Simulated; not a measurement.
# InSb: strain tensor (xx, yy, zz, yz, xz, xy) = (+1.78, +1.29, +0.81, −1.61, +0.84, +0.51) %

Take InSb in the rock salt structure (space group Fm-3m, No. 225; a = 6.0878 Å) as the base. Axes: x, y, z lie along the cube axes.

The change: strain tensor (xx, yy, zz, yz, xz, xy) = (+1.78, +1.29, +0.81, −1.61, +0.84, +0.51) %, atoms relaxed at fixed cell.

Method: r2SCAN (PAW, spin-orbit coupling left out). Settings: 13×13×13 k-points, 0.05 eV Fermi–Dirac smearing.

```csv
quantity,base,changed,shift
shortest interatomic distance,3.044 Å,3.069 Å,+0.025 Å
energy relative to the base (free energy F),0 meV/atom,+8.1 meV/atom,+8.1 meV/atom
pressure,0.0 GPa,-1.9 GPa,-1.9 GPa
band gap,zero,zero,–
"stress (xx, yy, zz, yz, xz, xy; compression positive) (rough)",–,"(-2.3, -1.9, -1.5, 0.3, -0.1, -0.1) GPa",–
```

Values marked rough: for a metal this mesh leaves anisotropic stresses uncertain by several tenths of a GPa. Relaxations keep the symmetry of their start, so a distortion to a lower symmetry or another phase is not found. This is not the ambient-pressure structure of InSb.
